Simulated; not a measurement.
Given:

```
YN
1.0
    0.00000     2.40594     2.40594
    2.40594     0.00000     2.40594
    2.40594     2.40594     0.00000
Y N
1 1
Direct
  0.00000   0.00000   0.00000
  0.50000   0.50000   0.50000
```

Level of theory: PBEsol with spin-orbit coupling, rigid bands (plane waves, PAW). Condition of this run: hydrostatic pressure 5 GPa (the target of the relaxation). Geometry: cell and atoms relaxed with PBEsol, then loaded as said.

Task: Is this a good metal at this level?

Result: No. The gap all but closes at this level: about 0.006 eV on the 16×16×16 k-mesh, less than the broadening of 0.025 eV, so the values below come from thermal and numerical broadening across it. r2SCAN opens a gap on the same cell, so the near-closure may be the functional's error (that test had no spin-orbit coupling). N(E_F) = 0.0149 states/eV a cell at 300 K and the Drude plasma energy along the best axis is 0.33 eV, against 9 to 13 eV for Cu, Ag and Al at such levels.
